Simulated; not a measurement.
Input and output of a self-consistent single point for AlN (F-43m, 2 atoms in the cell) (unnamed code).

Level of theory: PBE (plane waves, PAW; the unnamed code).

The change in words: lattice scaled by 0.98. Reference geometry:
```yaml
crystal:
  lattice:
    - [0.00000, 2.19382, 2.19382]
    - [2.19382, 0.00000, 2.19382]
    - [2.19382, 2.19382, 0.00000]
  atoms:
    - { symbol: Al, position: [0.00000, 0.00000, 0.00000] }
    - { symbol: N, position: [0.75000, 0.75000, 0.75000] }
```

Reference input (self-consistent single point, DFT, PBE, plane waves, default PAW files): basis.ecutwfc = 30.9 Ry; kpoints.mp_grid.grid = 9 9 9; hamiltonian.xc = pbe; hamiltonian.pseudopotentials = {kind: paw} (the program's default PAW files); scf.occupations.method = fermi_dirac; scf.occupations.width = 0.0037 Ry. This run's input differs from it in these lines:

```diff
@@ -3,5 +3,5 @@
   lattice:
-    - [0.000000, 2.193823, 2.193823]
-    - [2.193823, 0.000000, 2.193823]
-    - [2.193823, 2.193823, 0.000000]
+    - [0.000000, 2.149947, 2.149947]
+    - [2.149947, 0.000000, 2.149947]
+    - [2.149947, 2.149947, 0.000000]
   atoms:
```

Log, with long lists cut:

```
SCF iter   1: F=—  HF=-924.142834 eV  |F-HF|=—  |Δ(HF+E_count)|=         —  Δρ=7.56e-4  dr2=2.80e-5  ethr=1.77e-3  ⟨swp⟩=4.6  Hψ=2026  notcnv=0
all-band conjugate gradients solve this SCF's bands
preconditioner: auto → none
SCF iter   2: F=—  HF=-924.142991 eV  |F-HF|=—  |Δ(HF+E_count)|=   1.57e-4  Δρ=3.68e-4  dr2=6.83e-6  ethr=3.49e-7  ⟨swp⟩=2.5  Hψ=700  notcnv=0
   [... lines left out ...]
SCF iter   4: F=-924.143028 eV  HF=-924.143028 eV  |F-HF|=9.75e-8  |Δ(HF+E_count)|=   4.30e-7  Δρ=2.38e-5  dr2=3.42e-8  ethr=4.20e-8  ⟨swp⟩=2.5  Hψ=401  notcnv=0
iter 5 did not close the SCF: its close was put off for the readings that it lacked (scf_convergence_deferred on its scf_iter line)
SCF iter   5: F=-924.143028 eV  HF=-924.143028 eV  |F-HF|=5.03e-10  |Δ(HF+E_count)|=   1.01e-7  Δρ=8.67e-6  dr2=6.93e-9  ethr=4.27e-10  ⟨swp⟩=2.7  Hψ=431  notcnv=0
SCF iter   6: F=-924.143028 eV  HF=-924.143028 eV  |F-HF|=2.82e-11  |Δ(HF+E_count)|=   2.00e-9  Δρ=7.27e-7  dr2=5.51e-11  ethr=8.66e-11  ⟨swp⟩=1.1  Hψ=890  notcnv=0
SCF 1 converged in 6 iterations: F = -924.143028 eV  dr2 = 5.51e-11
Free energy (F): -924.143028 eV
Internal energy: -924.143028 eV  (E = F + TS)
E sigma→0 (E₀):  -924.143028 eV
Fermi energy:    9.270603 eV
--- Forces (eV/Å), atoms counted from 1 ---
  atom   1  Al    -0.00000000     0.00000000     0.00000000
  atom   2  N      0.00000000    -0.00000000    -0.00000000
--- Stress (GPa, compression-positive) ---
       15.764679       0.000000      -0.000000
        0.000000      15.764679       0.000000
       -0.000000       0.000000      15.764679
  P = ⅓ Tr σ = 15.7647 GPa (157.647 kbar)
  The stress holds the Pulay correction. Without it, at fixed plane waves, as pw.x and ABINIT print it: P = 15.2538 GPa
```

The run converged in 6 iterations. Against the reference run the free energy goes up by 33.3 meV/atom, the pressure goes from 2.09 to 15.76 GPa and the gap on the mesh goes from 3.500 to 3.542 eV. Both gaps are too large: zincblende AlN has its conduction-band minimum at X, which the 9 × 9 × 9 mesh misses, so the small change in the gap needn't be that of the true Γ–X gap.

The starting cell comes from a database of computed structures (which also holds hypothetical and non-ambient phases and stackings), without a prior relaxation at this level. Its lattice was rescaled by a random factor within 2.5 % of one. For this run, on top of that: lattice scaled by 0.98. With a pressure of about 16 GPa the cell is away from its equilibrium volume at this level. The unnamed code's pressure includes its estimate of the finite-basis (Pulay) stress. Without the estimate this run gives 15.25 GPa.

Keys are those of the unnamed code.
